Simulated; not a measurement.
Base system: FePt (space group P4/mmm, No. 123; a = 2.731 Å, c = 3.763 Å; ferromagnetic; relaxed with 0.1 eV smearing). Axes: x, y, z lie along a, b, c of the conventional cell.

All numbers come from DFT with PBE, PAW potentials and a 420 eV plane-wave cutoff, scalar-relativistic without spin-orbit coupling.

Strains are applied to the cell and any free atomic positions relax; under biaxial strain the out-of-plane vector relaxes too.

One change was made to it. Results:

```tsv
quantity	base	after
pressure (mean of the normal stresses, compression positive)	0.0 GPa	19.2 GPa
largest site moment	2.99 μB	2.82 μB
```

**Question.** Which change produced these results?
(A) biaxial strain −1.93 %, plane normal [001], relaxed out of plane
(B) biaxial strain +3.12 %, plane normal [001], relaxed out of plane
(C) isotropic strain +0.28 %
(D) uniaxial strain ε_yy = +2.56 %
(E) isotropic strain −2.60 %

**Answer.** E, isotropic strain −2.60 %. For comparison, the pressure in the other runs: isotropic strain +0.28 % gives -1.6 GPa; biaxial strain −1.93 %, plane normal [001], relaxed out of plane gives 4.3 GPa; uniaxial strain ε_yy = +2.56 % gives -4.6 GPa; biaxial strain +3.12 %, plane normal [001], relaxed out of plane gives -4.7 GPa.

The magnetic state is the one reached from the starting moments; the real material's order can differ, and small cells can't hold many antiferromagnetic ones. No phonon test of stability was made.
